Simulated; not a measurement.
Consider a 16-atom cell of Pb(S,Se,Te) started in the rock salt structure, site fractions S 0.125, Se 0.500, Te 0.375, short-range order -0.05 among the nearest mixed sites (0 is random, a negative value favours unlike neighbours), space group R-3m at the end, an ordered arrangement that its symmetry holds. Its start:

```yaml
crystal:
  lattice:
    - [-0.00061, 6.31832, 6.31832]
    - [6.31832, -0.00061, 6.31832]
    - [6.31832, 6.31832, -0.00061]
  atoms:
    - { symbol: Pb, position: [0.99293, 0.99293, 0.99293] }
    - { symbol: Pb, position: [0.00398, 0.00398, 0.50987] }
    - { symbol: Pb, position: [0.00398, 0.50987, 0.00398] }
    - { symbol: Pb, position: [0.99013, 0.49602, 0.49602] }
    - { symbol: Pb, position: [0.50987, 0.00398, 0.00398] }
    - { symbol: Pb, position: [0.49602, 0.99013, 0.49602] }
    - { symbol: Pb, position: [0.49602, 0.49602, 0.99013] }
    - { symbol: Pb, position: [0.50707, 0.50707, 0.50707] }
    - { symbol: S, position: [0.25000, 0.25000, 0.25000] }
    - { symbol: Te, position: [0.25000, 0.25000, 0.75000] }
    - { symbol: Te, position: [0.25000, 0.75000, 0.25000] }
    - { symbol: Se, position: [0.25000, 0.75000, 0.75000] }
    - { symbol: Te, position: [0.75000, 0.25000, 0.25000] }
    - { symbol: Se, position: [0.75000, 0.25000, 0.75000] }
    - { symbol: Se, position: [0.75000, 0.75000, 0.25000] }
    - { symbol: Se, position: [0.75000, 0.75000, 0.75000] }
```

The mixing enthalpy is taken against the end members in the rock salt type, relaxed in the same cell and mesh.

Levels used, each named beside its values: PBE (plane waves to 420 eV, PAW); HSE06 (plane waves to 420 eV, PAW). Geometries and values that name no level are of the first. No spin–orbit coupling; with elements this heavy it can move edges by tenths of an eV. Its k-point mesh 4×4×4, Fermi–Dirac width 0.01 eV. HSE06 ran on meshes of its own (3×3×3); its edges and gaps are taken over the mesh and over extra points off it, mostly where PBE has its edges.

| end member | weight | volume per atom (Å³) | PBE gap (eV) |
|---|---|---|---|
| PbS | 0.125 | 27.12 | 0.49 |
| PbSe | 0.500 | 30.12 | 0.44 |
| PbTe | 0.375 | 35.51 | 0.83 |

Problem. Predict the alloy's volume, bond lengths, mixing enthalpy and gap.

Solution. 
```
Quantity                                                                                               Result
----------------------------------------------------------  -------------------------------------------------
volume per atom                                                                                      31.69 Å³
Pb–Se bonds (within 1.22 times the sum of covalent radii)        3.126 Å on average, from 3.097 to 3.209 (24)
Pb–Te bonds (within 1.22 times the sum of covalent radii)        3.232 Å on average, from 3.231 to 3.235 (18)
mixing enthalpy per site of the mixed sublattice                                                       44 meV
departure of the mean lattice parameter from Vegard's line  under 0.15 %, inside the noise of the relaxations
PBE gap over the mesh and listed points off it                                                        0.26 eV
HSE06 gap (3×3×3 mesh)                                                                                0.64 eV
```
